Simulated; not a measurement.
# Ag: response to strain

The parent structure is Ag in the fcc (Cu type) structure (space group Fm-3m, No. 225; a = 4.1043 Å; relaxed with 0.1 eV smearing). Axes: x, y, z lie along the cube axes.

Strains are applied to the cell and any free atomic positions relax.

Method: r2SCAN, no spin-orbit coupling.

Candidates:
(a) uniaxial strain ε_zz = +2.00 %
(b) uniaxial strain ε_zz = +3.00 %
(c) uniaxial strain ε_zz = +1.00 %

Notes on the quantities. energy relative to the base: free energy F.

### Question
Roughly how far, in meV/atom, does each strain raise the energy above that of the unstrained parent? List them lowest first.

### Answer
(c) uniaxial strain ε_zz = +1.00 % (+0.7 meV/atom), (a) uniaxial strain ε_zz = +2.00 % (+2.6 meV/atom), (b) uniaxial strain ε_zz = +3.00 % (+5.7 meV/atom)

Stability against distortions was not tested.
